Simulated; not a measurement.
Response to strain and stress in SiO2

Consider SiO$_{2}$ (space group P4_2/nmc, No. 137).

```
SiO2
1.0
    2.82109     0.00000     0.00000
    0.00000     2.82109     0.00000
    0.00000     0.00000     8.60327
Si O
2 4
Cartesian
  0.00000   0.00000   0.00000
  1.41055   1.41055   4.30164
  0.00000   1.41055   0.85387
  0.00000   1.41055   5.15551
  1.41055   0.00000   3.44776
  1.41055   0.00000   7.74940
```

Cartesian axes are those of the cell as printed.

Atoms relax in every strained cell; under biaxial strain the out-of-plane vector relaxes, under stress the whole cell.

Levels (PAW): PBEsol (420 eV, no spin-orbit coupling); r2SCAN (500 eV, without spin-orbit coupling); HSE06 (420 eV, no SOC).

Band gaps by level, all at the geometries relaxed with PBEsol:

```json
[
 {"case": "base", "PBEsol": "5.03 eV", "r2SCAN": "5.89 eV", "HSE06": "7.04 eV"},
 {"case": "biaxial strain +2.88 %, plane normal [001]", "PBEsol": "4.49 eV", "r2SCAN": "5.35 eV", "HSE06": "6.50 eV"},
 {"case": "isotropic strain +3.03 %", "PBEsol": "4.47 eV", "r2SCAN": "5.28 eV", "HSE06": "[?]"},
 {"case": "isotropic strain +5.84 %", "PBEsol": "3.93 eV", "r2SCAN": "4.70 eV", "HSE06": "5.84 eV"},
 {"case": "uniaxial strain ε_zz = +1.57 %", "PBEsol": "5.04 eV", "r2SCAN": "[?]", "HSE06": "7.04 eV"}
]
```

### Question
Complete the table.

### Answer

- isotropic strain +3.03 %, HSE06: 6.44 eV
- uniaxial strain ε_zz = +1.57 %, r2SCAN: 5.88 eV

Single-point levels were not relaxed again; they use the geometry named. The hybrid gap comes from the SCF mesh plus the semilocal run's edge points and a few special points and is an upper bound. Relaxations keep the symmetry of their start, so a distortion to a lower symmetry or another phase is not found. The cell may lie outside the range where this phase exists. The base is a generated model structure; SiO2 need not exist in this form.
